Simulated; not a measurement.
Consider PbF$_{2}$ in the fluorite structure (space group Fm-3m, No. 225; a = 6.0007 Å). Axes: x, y, z lie along the cube axes.

All numbers come from an electronic-structure code, PBE, PAW, cutoff 420 eV, no spin-orbit coupling.

Before the change:

- Band gap: 4.42 eV

One thing is altered: tensile biaxial strain of 2.08 % in the plane normal to [111], as in epitaxy on a mismatched substrate; the out-of-plane cell vector and the atoms relax.

What happens to the band gap?

The band gap drops by 0.01 eV, from 4.42 eV to 4.41 eV.

What happens to the energy relative to the base?

The energy increases by 4.0 meV/atom.

Spin-orbit coupling, missing from the scalar runs, can matter with Pb. Stability against distortions was not tested.
